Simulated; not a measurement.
Consider the formation energy of the neutral 2 Te_Si in Si (diamond, Fd-3m). Reaction: 2 Te (P3₁21) + 126 Si (diamond) → cell A.

Cell A: a supercell of 128 sites of Si (diamond, Fd-3m) with two times Te on a Si site (4 Si at 2.65 Å); the closest two of these centres are 10.8 Å apart; spin state with PBE: run without spin, k-point mesh 2×2×2.
```yaml
crystal:
  lattice:
    - [15.33416, 0.00000, 0.00000]
    - [7.66708, 13.27977, 0.00000]
    - [7.66708, 4.42659, 12.52029]
  atoms:
    - { symbol: Si, position: [0.07054, 0.07054, 0.07054] }
    - { symbol: Te, position: [0.00000, 0.00000, 0.00000] }
    - { symbol: Si, position: [0.06285, 0.06285, 0.31289] }
    - { symbol: Si, position: [0.99897, 0.99897, 0.25433] }
    - { symbol: Si, position: [0.06285, 0.06285, 0.56140] }
    - { symbol: Si, position: [0.00000, 0.00000, 0.50000] }
    - { symbol: Si, position: [0.07054, 0.07054, 0.78838] }
    - { symbol: Si, position: [0.99897, 0.99897, 0.74774] }
    - { symbol: Si, position: [0.06285, 0.31289, 0.06285] }
    - { symbol: Si, position: [0.99897, 0.25433, 0.99897] }
    - { symbol: Si, position: [0.06219, 0.31260, 0.31260] }
    - { symbol: Si, position: [0.00027, 0.24988, 0.24988] }
    - { symbol: Si, position: [0.06285, 0.31289, 0.56140] }
    - { symbol: Si, position: [0.00027, 0.24988, 0.49996] }
    - { symbol: Si, position: [0.06272, 0.31305, 0.81211] }
    - { symbol: Si, position: [0.99897, 0.25433, 0.74774] }
    - { symbol: Si, position: [0.06285, 0.56140, 0.06285] }
    - { symbol: Si, position: [0.00000, 0.50000, 0.00000] }
    - { symbol: Si, position: [0.06285, 0.56140, 0.31289] }
    - { symbol: Si, position: [0.00027, 0.49996, 0.24988] }
    - { symbol: Si, position: [0.06140, 0.56285, 0.56285] }
    - { symbol: Si, position: [0.00000, 0.50000, 0.50000] }
    - { symbol: Si, position: [0.06140, 0.56285, 0.81289] }
    - { symbol: Si, position: [0.99996, 0.50027, 0.74988] }
    - { symbol: Si, position: [0.07054, 0.78838, 0.07054] }
    - { symbol: Si, position: [0.99897, 0.74774, 0.99897] }
    - { symbol: Si, position: [0.06272, 0.81211, 0.31305] }
    - { symbol: Si, position: [0.99897, 0.74774, 0.25433] }
    - { symbol: Si, position: [0.06140, 0.81289, 0.56285] }
    - { symbol: Si, position: [0.99996, 0.74988, 0.50027] }
    - { symbol: Si, position: [0.06272, 0.81211, 0.81211] }
    - { symbol: Si, position: [0.99996, 0.74988, 0.74988] }
    - { symbol: Si, position: [0.31289, 0.06285, 0.06285] }
    - { symbol: Si, position: [0.25433, 0.99897, 0.99897] }
    - { symbol: Si, position: [0.31260, 0.06219, 0.31260] }
    - { symbol: Si, position: [0.24988, 0.00027, 0.24988] }
    - { symbol: Si, position: [0.31289, 0.06285, 0.56140] }
    - { symbol: Si, position: [0.24988, 0.00027, 0.49996] }
    - { symbol: Si, position: [0.31305, 0.06272, 0.81211] }
    - { symbol: Si, position: [0.25433, 0.99897, 0.74774] }
    - { symbol: Si, position: [0.31260, 0.31260, 0.06219] }
    - { symbol: Si, position: [0.24988, 0.24988, 0.00027] }
    - { symbol: Si, position: [0.31260, 0.31260, 0.31260] }
    - { symbol: Si, position: [0.25000, 0.25000, 0.25000] }
    - { symbol: Si, position: [0.31211, 0.31211, 0.56272] }
    - { symbol: Si, position: [0.24988, 0.24988, 0.49996] }
    - { symbol: Si, position: [0.31211, 0.31211, 0.81305] }
    - { symbol: Si, position: [0.25000, 0.25000, 0.75000] }
    - { symbol: Si, position: [0.31289, 0.56140, 0.06285] }
    - { symbol: Si, position: [0.24988, 0.49996, 0.00027] }
    - { symbol: Si, position: [0.31211, 0.56272, 0.31211] }
    - { symbol: Si, position: [0.24988, 0.49996, 0.24988] }
    - { symbol: Si, position: [0.28838, 0.57054, 0.57054] }
    - { symbol: Si, position: [0.24774, 0.49897, 0.49897] }
    - { symbol: Si, position: [0.31211, 0.56272, 0.81305] }
    - { symbol: Si, position: [0.24774, 0.49897, 0.75433] }
    - { symbol: Si, position: [0.31305, 0.81211, 0.06272] }
    - { symbol: Si, position: [0.25433, 0.74774, 0.99897] }
    - { symbol: Si, position: [0.31211, 0.81305, 0.31211] }
    - { symbol: Si, position: [0.25000, 0.75000, 0.25000] }
    - { symbol: Si, position: [0.31211, 0.81305, 0.56272] }
    - { symbol: Si, position: [0.24774, 0.75433, 0.49897] }
    - { symbol: Si, position: [0.31305, 0.81211, 0.81211] }
    - { symbol: Si, position: [0.25000, 0.75000, 0.75000] }
    - { symbol: Si, position: [0.56140, 0.06285, 0.06285] }
    - { symbol: Si, position: [0.50000, 0.00000, 0.00000] }
    - { symbol: Si, position: [0.56140, 0.06285, 0.31289] }
    - { symbol: Si, position: [0.49996, 0.00027, 0.24988] }
    - { symbol: Si, position: [0.56285, 0.06140, 0.56285] }
    - { symbol: Si, position: [0.50000, 0.00000, 0.50000] }
    - { symbol: Si, position: [0.56285, 0.06140, 0.81289] }
    - { symbol: Si, position: [0.50027, 0.99996, 0.74988] }
    - { symbol: Si, position: [0.56140, 0.31289, 0.06285] }
    - { symbol: Si, position: [0.49996, 0.24988, 0.00027] }
    - { symbol: Si, position: [0.56272, 0.31211, 0.31211] }
    - { symbol: Si, position: [0.49996, 0.24988, 0.24988] }
    - { symbol: Si, position: [0.57054, 0.28838, 0.57054] }
    - { symbol: Si, position: [0.49897, 0.24774, 0.49897] }
    - { symbol: Si, position: [0.56272, 0.31211, 0.81305] }
    - { symbol: Si, position: [0.49897, 0.24774, 0.75433] }
    - { symbol: Si, position: [0.56285, 0.56285, 0.06140] }
    - { symbol: Si, position: [0.50000, 0.50000, 0.00000] }
    - { symbol: Si, position: [0.57054, 0.57054, 0.28838] }
    - { symbol: Si, position: [0.49897, 0.49897, 0.24774] }
    - { symbol: Si, position: [0.57054, 0.57054, 0.57054] }
    - { symbol: Te, position: [0.50000, 0.50000, 0.50000] }
    - { symbol: Si, position: [0.56285, 0.56285, 0.81289] }
    - { symbol: Si, position: [0.49897, 0.49897, 0.75433] }
    - { symbol: Si, position: [0.56285, 0.81289, 0.06140] }
    - { symbol: Si, position: [0.50027, 0.74988, 0.99996] }
    - { symbol: Si, position: [0.56272, 0.81305, 0.31211] }
    - { symbol: Si, position: [0.49897, 0.75433, 0.24774] }
    - { symbol: Si, position: [0.56285, 0.81289, 0.56285] }
    - { symbol: Si, position: [0.49897, 0.75433, 0.49897] }
    - { symbol: Si, position: [0.56219, 0.81260, 0.81260] }
    - { symbol: Si, position: [0.50027, 0.74988, 0.74988] }
    - { symbol: Si, position: [0.78838, 0.07054, 0.07054] }
    - { symbol: Si, position: [0.74774, 0.99897, 0.99897] }
    - { symbol: Si, position: [0.81211, 0.06272, 0.31305] }
    - { symbol: Si, position: [0.74774, 0.99897, 0.25433] }
    - { symbol: Si, position: [0.81289, 0.06140, 0.56285] }
    - { symbol: Si, position: [0.74988, 0.99996, 0.50027] }
    - { symbol: Si, position: [0.81211, 0.06272, 0.81211] }
    - { symbol: Si, position: [0.74988, 0.99996, 0.74988] }
    - { symbol: Si, position: [0.81211, 0.31305, 0.06272] }
    - { symbol: Si, position: [0.74774, 0.25433, 0.99897] }
    - { symbol: Si, position: [0.81305, 0.31211, 0.31211] }
    - { symbol: Si, position: [0.75000, 0.25000, 0.25000] }
    - { symbol: Si, position: [0.81305, 0.31211, 0.56272] }
    - { symbol: Si, position: [0.75433, 0.24774, 0.49897] }
    - { symbol: Si, position: [0.81211, 0.31305, 0.81211] }
    - { symbol: Si, position: [0.75000, 0.25000, 0.75000] }
    - { symbol: Si, position: [0.81289, 0.56285, 0.06140] }
    - { symbol: Si, position: [0.74988, 0.50027, 0.99996] }
    - { symbol: Si, position: [0.81305, 0.56272, 0.31211] }
    - { symbol: Si, position: [0.75433, 0.49897, 0.24774] }
    - { symbol: Si, position: [0.81289, 0.56285, 0.56285] }
    - { symbol: Si, position: [0.75433, 0.49897, 0.49897] }
    - { symbol: Si, position: [0.81260, 0.56219, 0.81260] }
    - { symbol: Si, position: [0.74988, 0.50027, 0.74988] }
    - { symbol: Si, position: [0.81211, 0.81211, 0.06272] }
    - { symbol: Si, position: [0.74988, 0.74988, 0.99996] }
    - { symbol: Si, position: [0.81211, 0.81211, 0.31305] }
    - { symbol: Si, position: [0.75000, 0.75000, 0.25000] }
    - { symbol: Si, position: [0.81260, 0.81260, 0.56219] }
    - { symbol: Si, position: [0.74988, 0.74988, 0.50027] }
    - { symbol: Si, position: [0.81260, 0.81260, 0.81260] }
    - { symbol: Si, position: [0.75000, 0.75000, 0.75000] }
```

Reference: Te (P3₁21), 3 atoms in the cell, k-point mesh 12×12×6 on the run's own vectors. Conventional cell: a = 4.316 Å, b = 4.316 Å, c = 5.967 Å, α = 90.00°, β = 90.00°, γ = 120.00°.

Reference: Si (diamond, Fd-3m), 128 atoms in the cell, the relaxed perfect crystal repeated, atoms not moved again, k-point mesh 2×2×2 on the run's own vectors.

Plane-wave PAW calculations with the program, its default PAW set, cutoff 420 eV, 500 eV for r2SCAN. The structures are at rest with PBE+D3(BJ), within the held lattices; other levels are single points on them. Neutral cells; Fermi-Dirac smearing of at most 0.05 eV in the solids, energies taken to zero width. The lattices are those relaxed with PBE+D3(BJ), so at other levels the solids can be strained, which adds to the spread. Larger cells are relaxed from a start prepared with the learned potential CHGNet, on a coarser mesh till forces fall under 0.03 eV/Å, which some starts already meet. A dispersion term (D3(BJ), or D4 for r2SCAN) was computed beside these levels and is taken off wherever the name lacks it. The PAW files were made for PBE and serve at the other functionals too. Space groups of crystals are read within 0.01 Å. No zero-point or thermal terms. The structures are the rest points that the relaxations reached, not proven lowest. The runs are scalar-relativistic, without spin-orbit coupling. Values are for these cell sizes. Mesh and cell size may move defect energies by 0.1 eV or more. Cell A has symmetry P-43m within 0.02 Å and got no random move, so less symmetric positions, which may lie lower, weren't tried.

Task: What is the computed value (r2SCAN+D4)?

Result: 4.01 eV, for 2 Te (P3₁21) + 126 Si (diamond) → cell A.

Task: How does the value move with the functional?

Result: 
```tsv
Level	value (eV)	less r2SCAN+D4
PBE	3.82	-0.19
r2SCAN	4.14	0.13
```

The levels shown span 0.32 eV, from PBE (3.82) to r2SCAN (4.14).
